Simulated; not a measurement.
Consider a (110) superlattice of 7 layers of Ge and 7 of GaSb (Ge in the diamond type, GaSb in the zinc blende type), in-plane lattice that of InP; the cell holds Ge14Ga7Sb7.

All values below come from PBE (plane waves to 420 eV, PAW). Spin–orbit coupling is left out; with elements this heavy it can move edges by tenths of an eV. Its k-point mesh 7×5×1, Fermi–Dirac width 0.01 eV.

Q: Predict its period and gap.

A: 
* **period**: 29.88 Å
* **in-plane lattice vector**: 4.215 Å
* **strain of bulk Ge held on this lattice, in plane and along the normal**: +3.46 and +3.37 %, then -1.22 %
* **strain of bulk GaSb held on this lattice, in plane and along the normal**: -4.09 and -4.17 %, then +2.89 %
* **PBE gap of the superlattice over the mesh and listed points off it**: closed, bands overlapping by 0.2 eV
